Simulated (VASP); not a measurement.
# ZrN: transverse stress against strain

ZrN (rock salt, Fm-3m, 11.807 Å³/atom and stress up to 0.07 GPa in the relaxed cell, cube axes along x, y and z) under a strain ε along a cube axis (axis z), the other axes held. PBEsol in VASP (plane waves, PAW), 600 eV, 16×16×16 Γ-centred mesh, Methfessel-Paxton smearing 0.10 eV; ions are relaxed, or left where forces stay under 0.02 eV/Å, within the symmetry of each cell. Stress is positive for a compressed cell.

Here s stands for strain and y for stress xx.

| strain (%) | stress xx (GPa) |
|---|---|
| -1.50 | 1.75 |
| -1.00 | 1.13 |
| -0.50 | 0.52 |
| 0.00 | -0.07 |
| 0.50 | -0.64 |
| 1.00 | -1.18 |
| 1.50 | -1.70 |
| 3.00 | ? |

Taking a straight line for y over the 7 complete rows: Means: s 0, y -0.027. About the means, the sum of products is -8.0650 and the sum of squares of s is 7.0000; the slope is their ratio. Least squares gives y = -0.027 - 1.1521·s. Residuals (row less fit): 0.049, 0.005, -0.029, -0.043, -0.037, -0.001, 0.055; standard error 0.044 (degrees of freedom: 5). The slope gives the elastic constant C12 = about 120 GPa.

What does the fit predict for y at s = 3.00, and how far is the calculated value from it?

y = -0.027 - 1.1521 × 3.0 = -3.483 GPa. The calculation gives -3.16 GPa, 0.323 GPa above the prediction (6.6 % of the range of y in the table). The row lies outside the fitted rows, so this is an extrapolation. From the scatter of the fitted rows alone, a prediction at this place has a standard error of 0.068 GPa, so the miss is 4.8 times that.

A polynomial of degree 2 through the 12 other runs of the series gives -3.19 there, so most of the miss is curvature that the fit leaves out. In a metal these values are sensitive to mesh and smearing; energies are taken to zero smearing, stresses follow the free energy. The runs aren't spin-polarised. For ZrN: the electron count is odd and the run is not spin-polarised, which forces a metal. Rows are the converged runs of the series near zero and its far end, less any whose ions stayed unrelaxed beside relaxed ones; series whose fitted rows scatter by over a few per cent of the range, as at a crossing or softening among them, aren't shown in this form. Most that stay on the fit to the last digits aren't either.
